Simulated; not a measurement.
Worked example: self-consistent single point of HfGeSe (P4/nmm, 6 atoms in the cell) in the unnamed code.

Computed with LDA (PW92) with spin-orbit coupling, default PAW files made with PBE (plane waves; the unnamed code).

```xyz
6
Lattice="3.7407 0.0000 0.0000 0.0000 3.7407 0.0000 0.0000 0.0000 8.3023" Properties=species:S:1:pos:R:3 pbc="T T T"
Hf     0.0000     1.8703     6.1414
Hf     1.8703     0.0000     2.1609
Ge     0.0000     0.0000     0.0000
Ge     1.8703     1.8703     0.0000
Se     1.8703     0.0000     5.1607
Se     0.0000     1.8703     3.1417
```

Reference input (self-consistent single point, DFT, PBEsol, plane waves, default PAW files made with PBE): basis.ecutwfc = 420 eV; kpoints.mp_grid.grid = 9 9 4; hamiltonian.xc = pbesol; hamiltonian.pseudopotentials = {kind: paw} (the program's default PAW files); scf.occupations.method = fermi_dirac; scf.occupations.width = 0.1 eV. This run's input differs from it in these lines:

Unnamed-code input:
```diff
@@ -18,5 +18,8 @@
 hamiltonian:
-  xc: pbesol
+  xc: lda
   pseudopotentials:
     kind: paw
+magnetization:
+  noncollinear: true
+  spin_orbit: true
 scf:
```

Output, abridged:

```
SCF iter   1: F=—  HF=-50206.981717 eV  |F-HF|=—  |Δ(HF+E_count)|=         —  Δρ=1.25e-1  dr2=8.29e1  dr2_m=0.00e0 (ungated)  ethr=3.10e-3  |M|=0.00e0 ∫|m|=0.00e0 μB  |m|>n=0.0e0 m-floor=0.0e0 τ_xc=0.0e0  β_m=0.30  ⟨swp⟩=5.1  Hψ=12097  notcnv=0  defer=30
all-band conjugate gradients solve this SCF's bands
preconditioner: auto → Kerker (q_TF=auto, 2.712 Å⁻¹)
spin=Noncollinear: Kerker preconditioning applied to the charge; magnetization (m_x, m_y, m_z) channels mix plain (no charge-response kernel on spin).
   [... lines left out ...]
SCF iter  13: F=—  HF=-50193.783474 eV  |F-HF|=—  |Δ(HF+E_count)|=   2.10e-7  Δρ=6.83e-6  dr2=6.33e-8  dr2_m=0.00e0 (ungated)  ethr=8.93e-11  |M|=0.00e0 ∫|m|=0.00e0 μB  |m|>n=0.0e0 m-floor=0.0e0 τ_xc=0.0e0  β_m=0.78  ⟨swp⟩=9.4  Hψ=16399  notcnv=0
SCF iter  14: F=-50193.783474 eV  HF=-50193.783474 eV  |F-HF|=6.71e-9  |Δ(HF+E_count)|=   1.76e-7  Δρ=2.25e-6  dr2=8.44e-9  dr2_m=0.00e0 (ungated)  ethr=5.65e-11  |M|=0.00e0 ∫|m|=0.00e0 μB  |m|>n=0.0e0 m-floor=0.0e0 τ_xc=0.0e0  ⟨swp⟩=4.9  Hψ=10949  notcnv=0
SCF 1 converged in 14 iterations: F = -50193.783474 eV  dr2 = 8.44e-9
Magnetization: |M| = 0.0000 μB,  M = (+0.0000, +0.0000, +0.0000) μB
Absolute magnetization: 0.0000 μB (∫|m|)
  site 0: m = (+0.0000, +0.0000, +0.0000) μB, |m| = 0.0000 μB  (R = 1.16 Å)
  site 1: m = (+0.0000, +0.0000, +0.0000) μB, |m| = 0.0000 μB  (R = 1.16 Å)
  site 2: m = (+0.0000, +0.0000, +0.0000) μB, |m| = 0.0000 μB  (R = 1.09 Å)
  site 3: m = (+0.0000, +0.0000, +0.0000) μB, |m| = 0.0000 μB  (R = 1.09 Å)
  site 4: m = (+0.0000, +0.0000, +0.0000) μB, |m| = 0.0000 μB  (R = 1.16 Å)
  site 5: m = (+0.0000, +0.0000, +0.0000) μB, |m| = 0.0000 μB  (R = 1.16 Å)
Free energy (F): -50193.783474 eV
Internal energy: -50193.748536 eV  (E = F + TS)
E sigma→0 (E₀):  -50193.766005 eV
Entropy (-TS):   -0.034938 eV (-5.823 meV/atom)
Fermi energy:    15.502173 eV
   [... lines left out ...]
  atom   6  Se     0.00000000     0.00000000     0.01779678
--- Stress (GPa, compression-positive) ---
       -8.922354       0.000000       0.000000
        0.000000      -8.922354       0.000000
        0.000000       0.000000      -8.662641
  P = ⅓ Tr σ = -8.8358 GPa (-88.358 kbar)
  The stress holds the Pulay correction. Without it, at fixed plane waves, as pw.x and ABINIT print it: P = -8.8699 GPa
```

The run converged in 14 iterations. Against the reference run the pressure goes from -5.89 to -8.84 GPa and the largest force goes from 0.069 to 0.018 eV/Å.

The starting cell comes from a database of computed structures (which also holds hypothetical and non-ambient phases and stackings), without a prior relaxation at this level. Its lattice was rescaled by a random factor within 2.5 % of one. With a pressure of about -9 GPa the cell is away from its equilibrium volume at this level. The unnamed code's pressure includes its estimate of the finite-basis (Pulay) stress.

Cost on one core of a shared machine: roughly 90 s.
